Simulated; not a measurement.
**Response to strain in Cu**

The reference is Cu in the fcc (Cu type) structure (space group Fm-3m, No. 225; a = 3.518 Å; relaxed with 0.1 eV smearing). Axes: x, y, z lie along the cube axes.

Strains are applied to the cell and any free atomic positions relax.

Level of theory: LDA, scalar-relativistic without spin-orbit coupling.

Candidates:
(a) tensor shear ε_xy = +1.43 %
(b) tensor shear ε_xy = +2.00 %
(c) tensor shear ε_xy = +1.71 %

Notes on the quantities. energy relative to the base: free energy F.

Task: Order them by energy relative to the base, highest first.

Result: (b) tensor shear ε_xy = +2.00 % (+5.5 meV/atom), (c) tensor shear ε_xy = +1.71 % (+4.0 meV/atom), (a) tensor shear ε_xy = +1.43 % (+2.8 meV/atom)

Stability against distortions was not tested. The final runs are not spin-polarised.
